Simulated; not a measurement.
# A computed series for TlBr: response to strain

Take TlBr in the CsCl type structure (space group Pm-3m, No. 221) as the base.

```
TlBr
1.0
    3.83953     0.00000     0.00000
    0.00000     3.83953     0.00000
    0.00000     0.00000     3.83953
Tl Br
1 1
Direct
  0.00000   0.00000   0.00000
  0.50000   0.50000   0.50000
```

Cartesian axes are those of the cell as printed.

Strains are applied to the cell and any free atomic positions relax; under biaxial strain the out-of-plane vector relaxes too.

Computed with DFT with LDA, PAW potentials and a 420 eV plane-wave cutoff, no spin-orbit coupling.

Notes on the quantities. pressure: mean of the normal stresses, compression positive.

| variant | band gap | volume per atom | pressure | gap character |
|---|---|---|---|---|
| base | 1.37 eV | 28.30 Å³ | -0.1 kbar | – |
| biaxial strain −2.08 %, plane normal [111], relaxed out of plane | 1.21 eV | 27.79 Å³ | 7.3 kbar | indirect, L → T |
| biaxial strain −1.25 %, plane normal [111], relaxed out of plane | 1.32 eV | 27.96 Å³ | 4.5 kbar | direct at L |
| biaxial strain −0.83 %, plane normal [111], relaxed out of plane | 1.34 eV | 28.07 Å³ | 2.9 kbar | direct at L |
| biaxial strain −0.42 %, plane normal [111], relaxed out of plane | … | … | … | direct at L |
| biaxial strain +0.83 %, plane normal [111], relaxed out of plane | 1.39 eV | 28.56 Å³ | -2.9 kbar | direct at L |
| biaxial strain +1.25 %, plane normal [111], relaxed out of plane | 1.40 eV | 28.70 Å³ | -4.3 kbar | direct at L |
| biaxial strain +1.67 %, plane normal [111], relaxed out of plane | 1.41 eV | 28.84 Å³ | -5.6 kbar | direct at L |
| biaxial strain +2.08 %, plane normal [111], relaxed out of plane | 1.42 eV | 28.99 Å³ | -6.9 kbar | direct at L |
| biaxial strain +2.50 %, plane normal [111], relaxed out of plane | 1.43 eV | 29.15 Å³ | -8.2 kbar | direct at L |

**Question.** Fill in the withheld entries from the trend.

**Answer.** 
- biaxial strain −0.42 %, plane normal [111], relaxed out of plane, band gap: 1.35 eV
- biaxial strain −0.42 %, plane normal [111], relaxed out of plane, volume per atom: 28.18 Å³
- biaxial strain −0.42 %, plane normal [111], relaxed out of plane, pressure: 1.5 kbar

With Tl present, leaving out spin-orbit coupling can change the band edges. Whether these cells are dynamically stable was not tested. k-point labels follow each cell's own Brillouin zone.
